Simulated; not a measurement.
We consider zinc-blende LaN (model structure), described by PBE0 (plane waves, PAW).

Excerpt of the program's output:

```
WARN output.stress: scf.convergence.dr2_threshold = 1e-7 eV (the SCF's general default) is looser than the 2e-10 eV advised for a printed stress (1e-10 eV for …
WARN output.stress: scf.exx.energy_threshold = 1e-6 eV is looser than the 2e-8 eV advised for a stress under a hybrid functional (1e-8 eV for each atom of the …
Crystal: 2 atoms, lattice volume = 44.014 Å³
Basis set: ecut = 500 eV, 1139 PW (Γ), exchange–correlation on 60×60×60 points (8 copies of the dense FFT grid, shifted against one another)
Bands: 12, of which v1, the nominal top of the filled ones, is band 8 counted from 1 (7 counted from 0)
Symmetry: 24 space group operations
Space group: F-43m (ITA 216), of the structure as read, at distance tolerance 3.5e-5 Å
k-points: 29 of 512 (time reversal used)
Functional: x = pbe(κ = 0.804, μ = 0.2195149727645171), c = pbe(β = 0.06672455060314922), warm-up for x = 0.75 pbe(κ = 0.804, μ = 0.2195149727645171) + 0.25 exact, c = pbe(β = 0.06672455060314922)
SCF iter   1: F=—  HF=-6636.568407 eV  |F-HF|=—  |Δ(HF+E_count)|=         —  Δρ=4.14e-3  dr2=9.53e-3
SCF iter   2: F=—  HF=-6636.571612 eV  |F-HF|=—  |Δ(HF+E_count)|=   3.21e-3  Δρ=5.23e-3  dr2=1.29e-2
  ...
Crystal: 2 atoms, lattice volume = 44.014 Å³
Initial density: handed on by an earlier stage of this run
Functional: x = 0.75 pbe(κ = 0.804, μ = 0.2195149727645171) + 0.25 exact, c = pbe(β = 0.06672455060314922)
Crystal: 2 atoms, lattice volume = 44.014 Å³
SCF iter   4: F=—  HF=-6639.882483 eV  |F-HF|=—  |Δ(HF+E_count)|=   3.66e-8  Δρ=4.51e-6  dr2=1.62e-8
SCF iter   5: F=-6639.882483 eV  HF=-6639.882483 eV  |F-HF|=3.01e-9  |Δ(HF+E_count)|=   3.33e-9  Δρ=2.41e-6  dr2=6.59e-9
SCF 3 converged in 5 iterations: F = -6639.882483 eV  dr2 = 6.59e-9
Free energy (F): -6639.882483 eV
Internal energy: -6639.882483 eV  (E = F + TS)
E sigma→0 (E₀):  -6639.882483 eV
Fermi energy:    9.804404 eV
--- Forces (eV/Å), atoms counted from 1 ---
  atom   1  La     0.00000000     0.00000000     0.00000000
  atom   2  N     -0.00000000     0.00000000    -0.00000000
--- Stress (GPa, compression-positive) ---
       -0.517739      -0.000000      -0.000000
        0.000000      -0.517739       0.000000
       -0.000000       0.000000      -0.517739
  P = ⅓ Tr σ = -0.5177 GPa (-5.177 kbar)
```

**Question.** Write an input file that produces this run.

**Answer.** This is not unique; one that fits is 
Input:
```yaml
crystal:
  lattice:
    - [0.0, 2.8023375152, 2.8023375152]
    - [2.8023375152, 0.0, 2.8023375152]
    - [2.8023375152, 2.8023375152, 0.0]
  atoms:
    - { symbol: La, position: [0.0, 0.0, 0.0] }
    - { symbol: N, position: [0.25, 0.25, 0.25] }
kpoints:
  mp_grid: { grid: [8, 8, 8] }
hamiltonian:
  xc: pbe0
  pseudopotentials: { kind: paw }
  dispersion: none
scf:
  occupations: { method: fermi_dirac, width: 0.05 }
output:
  forces: true
  stress: true
  eigenvalues: true
basis:
  ecutwfc: 500
  ecutrho_ratio: 4
  xc_grid: 2
magnetization:
  spin_polarized: false
```

The PAW data were made under PBE.

Note: the cell keeps the symmetry of its start, so it can be a saddle point. Note: cell and atoms aren't relaxed at this level (pressure -0.5 GPa).

Computing time: roughly 4 core-minutes.

A model structure was made by putting elements into a prototype or built by hand; it is no filed structure, need not be a known phase, and can be a saddle point held by its symmetry.
